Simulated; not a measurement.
A geometry from early in the relaxation of a constructed model of the (0001) surface of hcp Co, ferromagnetic, (√3x√3)R30° layer of In, one a cell, in the other hollow (bottom of the slab: a bare face, its two planes held).

```xyz
19
Lattice="3.7394 2.1589 0.0000 -3.7394 2.1589 0.0000 0.0000 0.0000 28.5000" Properties=species:S:1:pos:R:3 pbc="T T T"
Co     1.2465     0.7196     8.0084
Co     0.0000     2.8786     8.0084
Co    -1.2465     0.7196     8.0084
Co     0.0000     1.4393    10.0247
Co     2.4929     1.4393    10.0247
Co    -2.4929     1.4393    10.0247
Co     1.2466     0.7196    12.0484
Co    -0.0001     2.8785    12.0484
Co    -1.2465     0.7198    12.0484
Co     0.0002     1.4392    14.0612
Co     2.4929     1.4395    14.0612
Co    -2.4931     1.4392    14.0612
Co     1.2468     0.7194    16.0846
Co    -0.0003     2.8784    16.0846
Co    -1.2465     0.7200    16.0846
Co     0.0041     1.4369    18.0834
Co     2.4929     1.4440    18.0834
Co    -2.4970     1.4369    18.0834
In    -1.2465     2.1589    20.4500
```

Set-up: 19 atoms, 12.5 Å thick at the start; mesh 10x10x1; 0.1 eV smearing; dipole correction on; one frame; symmetry of the start imposed; spin-polarised, no spin-orbit, no U.

Question: Which of the free atoms feel forces over three tenths of the largest in PBE, and what are they? Held atoms (counted from 1): 1, 2, 3, 4, 5, 6.

Answer: 

```
atom  Fx (eV/Å)     Fy     Fz
----  ---------  -----  -----
Co13       0.00   0.00   0.23
Co14       0.00   0.00   0.23
Co15       0.00   0.00   0.23
Co16       0.10  -0.06  -0.13
Co17       0.00   0.11  -0.13
Co18      -0.10  -0.06  -0.13
Co10       0.00   0.00  -0.12
Co11       0.00   0.00  -0.12
Co12       0.00   0.00  -0.12
Co7        0.00   0.00   0.11
Co8        0.00   0.00   0.11
Co9        0.00   0.00   0.11
In19       0.00   0.00  -0.07
```
